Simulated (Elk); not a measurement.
```xyz
4
Lattice="1.7215 0.9939 5.5094 -1.7215 0.9939 5.5094 0.0000 -1.9878 5.5094" Properties=species:S:1:pos:R:3 pbc="T T T"
Mn     0.0000     0.0000     3.6675
Mn     0.0000     0.0000    12.8608
Se     0.0000     0.0000     0.0000
S      0.0000     0.0000     8.2641
```
Moments meant for the start (each program seeds them in its own way; μB, in the order of the atoms Mn Mn Se S): 4.0 4.0 0.0 0.0.

Method of the run: Elk with LDA (PW92), all-electron FP-LAPW, Elk's shipped species files, APW+lo basis with extra local orbitals.

The set-up and first iterations of an Elk log for Mn₂SeS (R-3m, 4 atoms in the cell):

```
│ Elk code version 10.2.4 │

All units are atomic (Hartree, Bohr, etc.)

│ Ground-state run starting from atomic densities │

Lattice vectors :
   3.253125826       1.878193072       10.41130058
  -3.253125826       1.878193072       10.41130058
   0.000000000      -3.756386143       10.41130058

Unit cell volume      :    381.6781785
Brillouin zone volume :   0.6498936208

Muffin-tin inner radius fraction :   0.1000000000E-01

Nuclei treated as point charges

Species :    1 (Mn)
 parameters loaded from : Mn.in
 name : manganese
 nuclear charge    :   -25.00000000
 electronic charge :    25.00000000
 atomic mass :    100145.9369
 muffin-tin radius :    2.016000000
 number of radial points in muffin-tin :    497
 atomic positions (lattice), magnetic fields (Cartesian) :
   1 :   0.22189000  0.22189000  0.22189000    0.00000000  0.00000000 -2.00000000
   2 :  -0.22189000 -0.22189000 -0.22189000    0.00000000  0.00000000 -2.00000000

   [... lines left out ...]
 using average radius
Maximum |G+k| for APW functions       :    4.052684904
Maximum (1/2)|G+k|²                   :    8.212127465
Maximum |G| for potential and density :    16.00000000
 potential will be trimmed for |G| > 2 gkmax
Constant for pseudocharge density :    8
Radial integration step length :    4

G-vector grid sizes :     60    60    60
Number of G-vectors :    26453

Maximum angular momentum used for
 APW functions                      :    8
 outer part of muffin-tin           :    6
 inner part of muffin-tin           :    2

Total nuclear charge    :   -100.0000000
Total core charge       :    48.00000000
Total valence charge    :    52.00000000
Total excess charge     :    0.000000000
Total electronic charge :    100.0000000

Effective Wigner radius, rₛ :   0.9694741656

Number of empty states         :   16
Total number of valence states :   84
Total number of core states    :   48

Conduction state local-orbitals added automatically
Total number of local-orbitals :  312

Exchange-correlation functional :      3     0     0
 Perdew-Wang/Ceperley-Alder, Phys. Rev. B 45, 13244 (1992)
 gradient requirement :    0
 local density approximation (LDA)

Smearing type :    3
 Fermi-Dirac
Smearing width :   0.3674930000E-02
Effective electronic temperature (K) :    1160.451112

Mixing type :    3
 Broyden mixing, J. Phys. A: Math. Gen. 17, L317 (1984)

Kohn-Sham potential initialised from atomic data
│ Self-consistent loop started │
│ Loop number : 1 │
 total energy                :     -5155.15294136
 total moment                :    4.636895464
│ Loop number : 2 │
 total energy                :     -5154.38020782
 total moment                :    4.657838367
RMS change in Kohn-Sham potential (target) :   0.2355673617     (  0.1000000000E-05)
Absolute change in total energy (target)   :   0.7727335445     (  0.1000000000E-03)
│ Loop number : 3 │
 total energy                :     -5154.57709770
 total moment                :    4.571600663
RMS change in Kohn-Sham potential (target) :   0.2373456511     (  0.1000000000E-05)
Absolute change in total energy (target)   :   0.3706493860E-02 (  0.1000000000E-03)
│ Loop number : 4 │
 total energy                :     -5153.22791240
 total moment                :    3.920294948
RMS change in Kohn-Sham potential (target) :   0.2219254836     (  0.1000000000E-05)
Absolute change in total energy (target)   :    1.348258675     (  0.1000000000E-03)
│ Loop number : 5 │
 total energy                :     -5145.48908285
 total moment                :   0.1154448359
RMS change in Kohn-Sham potential (target) :   0.1102790542     (  0.1000000000E-05)
Absolute change in total energy (target)   :    8.075894223     (  0.1000000000E-03)
│ Loop number : 6 │
 total energy                :     -5143.60174532
 total moment                :   -2.820512486
RMS change in Kohn-Sham potential (target) :   0.6237368649E-01 (  0.1000000000E-05)
   [... lines left out ...]
```

**Question.** Will this run converge, and how will it end?

**Answer.** The run converged in 25 iterations. Its thresholds were met; that alone does not show that basis and mesh suffice. It ends on: free energy E − TS -139818.1347 eV; Fermi level (on the code's own zero) 10.20 eV; size of the cell's spin moment 2.74 μB; site moments (μB, in the program's spheres or projections) Mn -1.29, Mn -1.29, Se 0.03, S 0.04. The log goes on:

```
│ Loop number : 17 │
 total energy                :     -5138.21545515
 total moment                :   -2.843459288
   [... lines left out ...]
Absolute change in total energy (target)   :   0.2707080475E-03 (  0.1000000000E-03)
│ Loop number : 23 │
 total energy                :     -5138.22174605
 total moment                :   -2.742020603
RMS change in Kohn-Sham potential (target) :   0.1796364289E-05 (  0.1000000000E-05)
Absolute change in total energy (target)   :   0.2393012892E-04 (  0.1000000000E-03)
│ Loop number : 24 │
 total energy                :     -5138.22170801
 total moment                :   -2.741241655
RMS change in Kohn-Sham potential (target) :   0.8049493065E-06 (  0.1000000000E-05)
Absolute change in total energy (target)   :   0.4402517243E-04 (  0.1000000000E-03)
Convergence targets achieved

│ Loop number : 25 │

Energies :
 Fermi                       :     0.374947888791
 xc effective B-field        :    -0.656151484814E-01
 external B-field            :      0.00000000000
 total energy                :     -5138.22167651
 (external B-field energy excluded from total)

Density of states at Fermi energy :    136.3200540
 (states/Hartree/unit cell)

Estimated indirect band gap :   0.7043378278E-03
 from k-point     27 to k-point     23
Estimated direct band gap   :   0.2214283131E-02
 at k-point      7

Charges :
 core                        :    48.00000000
 valence                     :    52.00000000
 interstitial                :    8.928924585
 muffin-tins (core leakage)
  species :    1 (Mn)
   atom    1                 :    23.13827248     (  0.5848654894E-09)
   atom    2                 :    23.13827248     (  0.5848654894E-09)
  species :    2 (Se)
   [... lines left out ...]
 error                       :   0.5079124621E-02

Moments :
 interstitial                :  -0.2350863105
 muffin-tins
  species :    1 (Mn)
   atom    1                 :   -1.288033552
   atom    2                 :   -1.288033552
  species :    2 (Se)
   atom    1                 :   0.3241653068E-01
  species :    3 (S)
   atom    1                 :   0.3811237644E-01
 total in muffin-tins        :   -2.505538197
 total moment                :   -2.740624508

│ Self-consistent loop stopped │
```

For comparison: a first run (DFT, PBEsol, all-electron FP-LAPW, Elk's shipped species files, APW+lo basis with extra local orbitals) was changed to give this one (xctype: 22 → default), and from it to this one the size of the net moment goes from 0.83 to 0.69 μB/atom.

The starting cell comes from a database of computed structures (which also holds hypothetical and non-ambient phases and stackings), without a prior relaxation at this level. The magnetic order is the one reached from the typed start; others were not searched systematically. Values depend on the basis (sphere radii, cutoffs, local orbitals), which need not be converged. The log's line on a gap gives a spacing of levels on this mesh, which the program prints for metals too.

The run was DFT, LDA (PW92), all-electron FP-LAPW, Elk's shipped species files, APW+lo basis with extra local orbitals. Main settings of its input:

- spinpol = true
- rgkmax = 8
- swidth = 0.00367493 Ha
- ngridk = 6 6 6
- reducebf = 0.5
- gmaxvr = 16 1/bohr
- nxlo = 2
- lorbcnd = true
- rmtscf = 0.84
- lmaxi = 2
- maxscl = 100
- bfcmt = [[0.0, 0.0, -2.0], [0.0, 0.0, -2.0], [0.0, 0.0, 0.0], [0.0, 0.0, 0.0]]
